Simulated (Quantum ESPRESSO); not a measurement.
Input and output of a self-consistent single point for BaF2 (Fm-3m, 3 atoms in the cell) (Quantum ESPRESSO).

Method of the run: PBEsol, PSlibrary PAW (PBE) pseudopotentials (plane waves; Quantum ESPRESSO 7.5).

```
BaF2
1.0
    0.00000     3.03660     3.03660
    3.03660     0.00000     3.03660
    3.03660     3.03660     0.00000
Ba F
1 2
Direct
  0.00000   0.00000   0.00000
  0.25000   0.25000   0.25000
  0.75000   0.75000   0.75000
```

Reference input (self-consistent single point, DFT, PBE, plane waves, PSlibrary PAW (PBE) pseudopotentials): ecutwfc = 55 Ry; ecutrho = 330 Ry; occupations = smearing; smearing = fd; degauss = 0.0036749 Ry; potentials = {Ba: Ba.pbe-spn-kjpaw_psl.1.0.0.UPF, F: F.pbe-n-kjpaw_psl.1.0.0.UPF}; K_POINTS = automatic 8 8 8 0 0 0; conv_thr = 1e-10 Ry; mixing_beta = 0.7. This run's input differs from it in these lines:

```diff
@@ -18,2 +18,3 @@
  degauss = 0.0036749
+ input_dft = 'pbesol'
 /
```

Output (repeated stretches shortened):

```
     Self-consistent Calculation

     iteration #  1     ecut=    55.00 Ry     beta= 0.70

---- Real-time Memory Report at c_bands before calling an iterative solver
           181 MiB given to the printing process from OS
            52 MiB allocation reported by mallinfo(arena+hblkhd)
------------------

     total energy              =    -547.76495320 Ry
     estimated scf accuracy    <       0.35357125 Ry

     iteration #  2     ecut=    55.00 Ry     beta= 0.70

---- Real-time Memory Report at c_bands before calling an iterative solver
           224 MiB given to the printing process from OS
   [... lines left out ...]

---- Real-time Memory Report at c_bands before calling an iterative solver
           232 MiB given to the printing process from OS
            91 MiB allocation reported by mallinfo(arena+hblkhd)
------------------

     total energy              =    -547.92307063 Ry
     estimated scf accuracy    <          1.2E-09 Ry

     iteration # 15     ecut=    55.00 Ry     beta= 0.70

---- Real-time Memory Report at c_bands before calling an iterative solver
           232 MiB given to the printing process from OS
            91 MiB allocation reported by mallinfo(arena+hblkhd)
------------------
     End of self-consistent calculation

     the Fermi energy is     7.5134 ev

!    total energy              =    -547.92307063 Ry
     estimated scf accuracy    <          6.5E-11 Ry
     smearing contrib. (-TS)   =       0.00000000 Ry
     internal energy E=F+TS    =    -547.92307063 Ry

      -> PAW hartree energy AE =     112.57975418 Ry
      -> PAW hartree energy PS =    -112.41475050 Ry
      -> PAW xc energy AE      =    -427.95978593 Ry
      -> PAW xc energy PS      =      37.53619525 Ry
      -> total E_H with PAW    =      42.17400668 Ry
      -> total E_XC with PAW   =    -429.62591016 Ry

     convergence has been achieved in  15 iterations

     Forces acting on atoms (cartesian axes, Ry/au):

     atom    1 type  1   force =     0.00000000    0.00000000    0.00000000
   [... zero for the other atoms too ...]

     Total force =     0.000000     Total SCF correction =     0.000000

          total   stress  (Ry/bohr**3)                   (kbar)     P=       24.66
   0.00016762   0.00000000   0.00000000           24.66        0.00        0.00
   0.00000000   0.00016762   0.00000000            0.00       24.66        0.00
   0.00000000   0.00000000   0.00016762            0.00        0.00       24.66

   JOB DONE.
```

The run converged in 15 iterations. Against the reference run the pressure goes from 5.88 to 2.47 GPa and the gap on the mesh goes from 7.055 to 6.911 eV.

The starting cell comes from a database of computed structures (which also holds hypothetical and non-ambient phases and stackings), without a prior relaxation at this level. Its lattice was rescaled by a random factor within 2.5 % of one.

Cost on one core of a shared machine: roughly 40 s.
